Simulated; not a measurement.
## Equilibrium volume per atom of Ta₂N (P-31m, No. 162; structure not from a measured cell) at several levels of theory

No measured value is used here.

Task: Put these levels in order of the equilibrium volume per atom that they give for Ta₂N (P-31m, No. 162; structure not from a measured cell), smallest first: LDA, PBE, r²SCAN.

Result: LDA (12.85 Å³/atom), r²SCAN (13.28 Å³/atom), PBE (13.47 Å³/atom)

Density-functional levels without +SOC have no spin–orbit coupling. LDA, PBE, r²SCAN: the relaxation could not lower the start's symmetry, so the cell can be a saddle point above a distorted one. The program's density-functional and Hartree–Fock values are scalar-relativistic unless marked +SOC, with PAW data made under PBE.
